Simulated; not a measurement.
Start from ZnCu₂SnS₄ (space group I-4, No. 82; a = 5.4683 Å, c = 10.9348 Å).

(Cell as relaxed with PBE.)

Levels (PAW): PBE (420 eV, no spin-orbit coupling); r2SCAN (500 eV, spin-orbit coupling left out).

Each level relaxes its own structure.

```json
[
 {"base": "volume per atom", "PBE": "20.44 Å³", "r2SCAN": "19.83 Å³"},
 {"base": "lattice parameter a", "PBE": "5.468 Å", "r2SCAN": "5.414 Å"},
 {"base": "band gap", "PBE": "zero", "r2SCAN": "0.47 eV"}
]
```

Now apply this change: Al takes the place of Cu on all its sites; the structure is relaxed again.

| quantity | PBE | r2SCAN |
|---|---|---|
| c/a ratio | 1.141 | (withheld) |
| shortest interatomic distance | 2.277 Å | (withheld) |

Task: What does r2SCAN give?

Result: 
- c/a ratio, r2SCAN: 1.150
- shortest interatomic distance, r2SCAN: 2.259 Å

PBE's c/a ratio lies 0.009 below r2SCAN's; PBE's shortest interatomic distance lies 0.018 Å above r2SCAN's (0.8 %). Neither level is exact; r2SCAN is the comparison here, not a measurement.

Whether these cells are dynamically stable was not tested. As relaxed here, Al2ZnSnS4 is a hypothetical phase, not in the database extracts checked. All final runs are without spin polarisation. Al2ZnSnS4 changed shape or symmetry markedly on relaxing and may have left the parent's structure type. Gaps under 0.05 eV, about the width of the smearing, are given as zero. The zero or small gap of Al2ZnSnS4 and ZnCu2SnS4 can change with the level of theory.
